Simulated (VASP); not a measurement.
**PbSe: stress against strain**

PbSe (rock salt, Fm-3m, 27.584 Å³/atom and stress up to 0.08 GPa in the relaxed cell, cube axes along x, y and z) under a strain ε along a cube axis (axis z), the other axes held. LDA in VASP (plane waves, PAW), 480 eV, 10×10×10 Γ-centred mesh, Gaussian smearing 0.05 eV; ions are relaxed, or left where forces stay under 0.02 eV/Å, within the symmetry of each cell. Stress is positive for a compressed cell.

Here s stands for strain and y for stress zz.

| strain (%) | stress zz (GPa) |
|---|---|
| -3.00 | ? |
| -1.50 | 2.55 |
| -1.00 | 1.68 |
| -0.50 | 0.86 |
| 0.00 | 0.08 |
| 0.50 | -0.65 |
| 1.00 | -1.33 |
| 1.50 | -1.97 |

### Question
Using a straight line, estimate the missing y at s = -3.00 from the other rows, showing the fit.

### Answer
Means: s 0, y 0.174. About the means, the sum of products is -10.545 and the sum of squares of s is 7.0000; the slope is their ratio. Least squares gives y = 0.174 - 1.5064·s. Residuals (row less fit): 0.116, 0.000, -0.067, -0.094, -0.071, 0.002, 0.116; standard error 0.095 (degrees of freedom: 5). The slope gives the elastic constant C11 = 151 ± 4 GPa (± standard error of the fit, which holds the terms cut off). At the withheld row, y = 0.174 - 1.5064 × (-3.0) = 4.693 GPa. The calculation gives 5.51 GPa, 0.817 GPa above the prediction (10.9 % of the range of y in the table). The row lies outside the fitted rows, so this is an extrapolation. From the scatter of the fitted rows alone, a prediction at this place has a standard error of 0.148 GPa, so the miss is 5.5 times that.

A polynomial of degree 2 through the 12 other runs of the series gives 5.45 there, so most of the miss is curvature that the fit leaves out. This level leaves no gap over 0.05 eV at strain -1.50, -1.00, -0.50, 0.00, 0.50 %. Spin-orbit coupling is left out, which can shift these values for the heavy elements here. Rows are the converged runs of the series near zero and its far end, less any whose ions stayed unrelaxed beside relaxed ones; series whose fitted rows scatter by over a few per cent of the range, as at a crossing or softening among them, aren't shown in this form. Most that stay on the fit to the last digits aren't either.
